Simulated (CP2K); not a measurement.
CP2K is run on TiPbO3 (Pm-3m, 5 atoms in the cell), and the run fails. The aim is a self-consistent single point with DFT LDA (Pade form), GPW, DZVP-MOLOPT-SR-GTH basis, GTH-PADE potentials (GTH_POTENTIALS).

Cell that was meant: a = 3.8813 Å, b = 3.8813 Å, c = 3.8813 Å, α = 90.00°, β = 90.00°, γ = 90.00°.

Part of the input:

```
        NBUFFER 12
        BETA 1.5
      &END MIXING
    &KPOINTS
      SCHEME MONKHORST-PACK 5 5 5
    &END KPOINTS
    &XC
```

The program printed (abridged):

```
 Possible matches for unknown subsection

 KPOINTS

   subsection PRINT in section %__ROOT__%FORCE_EVAL%DFT%SCF score:  107
   subsection PRINT in section %__ROOT__%FORCE_EVAL%DFT%XAS%SCF score:  107
   keyword LSHIFT in section %__ROOT__%FORCE_EVAL%DFT%SCF score:  105
   enum NONE in section %__ROOT__%FORCE_EVAL%DFT%SCF for keyword SCF_GUESS score:  105
   subsection OT in section %__ROOT__%FORCE_EVAL%DFT%SCF score:  105

 *******************************************************************************
 *   ___                                                                       *
 *  /   \                                                                      *
 * [ABORT]                                                                     *
 *  \___/                unknown subsection KPOINTS of section SCF             *
 *    |                                                                        *
 *  O/|                                                                        *
 * /| |                                                                        *
 * / \                                               input/input_parsing.F:192 *
 *******************************************************************************

 ===== Routine Calling Stack =====

            5 section_vals_parse
            4 section_vals_parse
            3 section_vals_parse
            2 section_vals_parse
            1 read_input
Abort(1) on node 0 (rank 0 in comm 0): application called MPI_Abort(MPI_COMM_WORLD, 1) - process 0
```

**Question.** From the messages shown, name the fault and mend the input.

**Answer.** The fault is a section without its end line. Sections nest, and the parser loses its place. To fix it, close the section. The program stopped before any SCF iteration.

The sound input it was made from differs as follows (other fixes are possible):
```diff
+    &END SCF
```

With that input, the run converged in 17 iterations: free energy E − TS -2996.3907 eV; pressure 0.36 GPa (DFT LDA (Pade form), GPW, DZVP-MOLOPT-SR-GTH basis, GTH-PADE potentials (GTH_POTENTIALS)).

On the sound input: the starting cell comes from a database of computed structures (which also holds hypothetical and non-ambient phases and stackings), without a prior relaxation at this level. Its lattice was rescaled by a random factor within 2.5 % of one. Spin polarisation is off, so a magnetic state, if there is one, cannot be reached. Values carry the incompleteness of an atom-centred basis.
